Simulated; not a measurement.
We consider HfGeO3 (model structure, started from the PbTiO3 type, P4mm, No. 99, 5 atoms in the cell), described by dielectric-dependent PBEsol hybrid (PAW).

Run with plane-wave cutoff 460 eV, 6×6×6 k mesh, Fermi–Dirac smearing 0.01 eV, exact-exchange fraction 0.167 as found, scalar-relativistic PAW data made under PBE.

Cell (relaxed with PBEsol):

```cif
data_GeHfO3
_chemical_formula_sum 'Hf1 Ge1 O3'
_space_group_name_H-M_alt 'P 1'
_space_group_IT_number 1
_cell_length_a 3.99594
_cell_length_b 3.99594
_cell_length_c 4.24590
_cell_angle_alpha 90.000
_cell_angle_beta 90.000
_cell_angle_gamma 90.000
loop_
_space_group_symop_operation_xyz
  'x, y, z'
loop_
_atom_site_label
_atom_site_type_symbol
_atom_site_fract_x
_atom_site_fract_y
_atom_site_fract_z
_atom_site_occupancy
Hf1 Hf 0.50000 0.50000 0.56912 1
Ge1 Ge 0.00000 0.00000 0.18998 1
O1 O 0.00000 0.50000 0.45526 1
O2 O 0.50000 0.00000 0.45526 1
O3 O 0.50000 0.50000 0.02058 1
```

Problem. Give the computed band gap, smallest direct gap on the k points sampled and direct gap at Γ.

Solution. 
band gap: 2.41 eV (on the SCF k mesh)
smallest direct gap on the k points sampled: 3.65 eV
direct gap at Γ: 5.09 eV

Note: the relaxation could raise the start's symmetry but not lower it, so the cell can be a saddle point; cell and atoms aren't relaxed at this level (largest force component 0.16 eV/Å, pressure -1.9 GPa).

Spin–orbit coupling is not included.

The computed numbers hold no vibrational or temperature effects.

A model structure was made by putting elements into a prototype or built by hand; it is no filed structure, need not be a known phase, and can be a saddle point held by its symmetry.

The program is a quantum-chemistry and plane-wave code.
